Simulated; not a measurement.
The parent structure is Mg₂Si (space group Fm-3m, No. 225; a = 6.340 Å).

The change: a hydrostatic pressure of 15 GPa.

The values are results of r2SCAN (plane waves to 500 eV, PAW, scalar-relativistic without spin-orbit coupling), earlier PAW set, not measurements.

Base, band edges from the VBM (valence, conduction): X -2.04, 0.45; W -2.74, 2.97; L -0.74, 1.76; Γ 0.00, 2.50; K -1.70, 1.01; U -1.70, 1.01 eV.

Problem. Give the band edges at the high-symmetry points of the new zone, measured from its valence-band maximum.

Solution. 
```
point  valence edge (eV)  conduction edge (eV)
-----  -----------------  --------------------
Γ                   0.00                  3.14
X                  -2.28                  0.21
U                  -1.90                  1.03
K                  -1.90                  1.03
L                  -0.79                  2.53
W                  -3.18                  3.05
```

The gap is 0.21 eV, indirect, Γ → X.

Load acts through the strain it causes; cell and atoms are relaxed under it. No phonon test of stability was made. Competing high-pressure phases were not computed. The zero or small gap of Mg2Si under pressure 15 GPa can change with the level of theory.

The program is a code for electronic structure.
